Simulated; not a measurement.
Start of a relaxation of SnS2 on SnS2 on SnS2 on SnS2 on SnS2 (SnS2 octahedral (1T); facing atoms over hollows or bridges):

```
CELL_PARAMETERS angstrom
      3.66429     0.00000     0.00000
     -1.83214     3.17337     0.00000
      0.00000     0.00000    45.20000
ATOMIC_POSITIONS crystal
  S  0.66667 0.33333 0.19912
  Sn 0.00000 0.00000 0.23186
  S  0.33333 0.66667 0.26460
  S  0.66667 0.33333 0.33319
  Sn 0.00000 0.00000 0.36593
  S  0.33333 0.66667 0.39867
  S  0.66667 0.33333 0.46726
  Sn 0.00000 0.00000 0.50000
  S  0.33333 0.66667 0.53274
  S  0.66667 0.33333 0.60133
  Sn 0.00000 0.00000 0.63407
  S  0.33333 0.66667 0.66681
  S  0.66667 0.33333 0.73540
  Sn 0.00000 0.00000 0.76814
  S  0.33333 0.66667 0.80088
```

All values below come from PBE+D3(BJ) (plane waves to 420 eV, PAW). Scalar-relativistic, without spin–orbit coupling. Its k-point mesh 9×9×1, Fermi–Dirac width 0.01 eV. A dipole correction is on.

Held fixed: the whole cell; free forces relaxed under 0.012 eV/Å.

Task: What does it relax into, and how much energy is released?

Result: The energy falls by 0.037 eV, and the end has space group P-3m1, which the start had and the run cannot lower; the largest move of an atom within the cell is 0.484 Å (S13).

```
CELL_PARAMETERS angstrom
      3.66429     0.00000     0.00000
     -1.83214     3.17337     0.00000
      0.00000     0.00000    45.20000
ATOMIC_POSITIONS crystal
  S  0.66667 0.33333 0.20972
  Sn 0.00000 0.00000 0.24254
  S  0.33333 0.66667 0.27531
  S  0.66667 0.33333 0.33854
  Sn 0.00000 0.00000 0.37129
  S  0.33333 0.66667 0.40404
  S  0.66667 0.33333 0.46725
  Sn 0.00000 0.00000 0.49999
  S  0.33333 0.66667 0.53274
  S  0.66667 0.33333 0.59597
  Sn 0.00000 0.00000 0.62872
  S  0.33333 0.66667 0.66147
  S  0.66667 0.33333 0.72469
  Sn 0.00000 0.00000 0.75746
  S  0.33333 0.66667 0.79028
```
